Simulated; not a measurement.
The parent structure is YN in the rock salt structure (space group Fm-3m, No. 225; a = 4.906 Å).

Method: PBE, PAW, cutoff 420 eV, no SOC.

One change was made to it. Results:

The band gap changes from 0.21 eV to zero; the density drops by 2.87 g/cm³ (5.79 g/cm³ → 2.92 g/cm³).

Problem. What was done to the base?
(A) N → I
(B) N → B
(C) Y → Rb

Solution. C, Y → Rb. For comparison, the density in the other runs: N → B gives 4.33 g/cm³; N → I gives 5.99 g/cm³.

The magnetic state is the one reached from the starting moments; the real material's order can differ, and small cells can't hold many antiferromagnetic ones. No phonon test of stability was made. As relaxed here, RbN, YB and YI are hypothetical phases, not in the database extracts checked. Spin-polarised in the final run: RbN; the other runs are not. YB and YI have a high density of states at the Fermi level and may be magnetic at this level. The zero or small gap of YN can change with the level of theory.
